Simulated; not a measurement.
The complex Mo vacancy + Zn on the Mo site in bcc Mo (the Mo site; Mo 2.74 Å away) and its isolated parts, neutral cells.

Method: PBE, PAW (plane waves to 420 eV). Cell and caveats: 54-site cell; 4×4×4 shifted k-points; not converged in cell size; the relaxation kept the symmetry of the starting site.

```
defect                          charge  E_f, elements as references (eV)
------------------------------  ------  --------------------------------
Mo vacancy                           0                              2.96
Zn on the Mo site                    0                              0.56
Mo vacancy + Zn on the Mo site       0                              3.23
```

Binding energy, the parts less the complex: 2.96 + 0.56 − (3.23) = 0.29 eV, bound.
